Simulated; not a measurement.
White tin (β-Sn) was calculated with BLYP (plane waves, PAW).

Settings: plane-wave cutoff 520 eV, 20×20×20 k mesh, Fermi–Dirac smearing 0.05 eV, scalar-relativistic PAW data made under PBE.

A third-order Birch–Murnaghan fit to the energies gives V0 = 31.193 Å³/atom, B0 = 35.2 GPa, B′ = 4.8.

```
V (Å³/atom)  P (GPa)
-----------  -------
29.942         1.590
30.566             ?
31.190         0.004
31.813        -0.662
32.437             ?
```

Task: Estimate the withheld pressures from this fit; the answers are the runs' own values.

Result: 
- 30.566, P (GPa): 0.752
- 32.437, P (GPa): -1.254

The formula P = (3/2) B0 (x^(7/3) − x^(5/3)) [1 + (3/4)(B′ − 4)(x^(2/3) − 1)] with x = V0/V meets the computed pressures within 0.01 GPa when these rounded values are put in.

Shape and atoms are relaxed at each volume.

Measured, for comparison: bulk modulus 57.0 GPa (temperature not stated, no zero-point or thermal correction; as tabulated in Chen et al. (2023), arXiv:2209.05059). Computed (rounded) less measured: bulk modulus -38 %.

Note: the cell is over a tenth larger than the published one by volume, though the structure stayed that of β-Sn (I4_1/amd): BLYP underbinds it, which also goes with the low bulk modulus; the bulk modulus comes from volumes at which shape and atoms were relaxed.

Spin–orbit coupling is not included.

Computed values are for the static lattice.
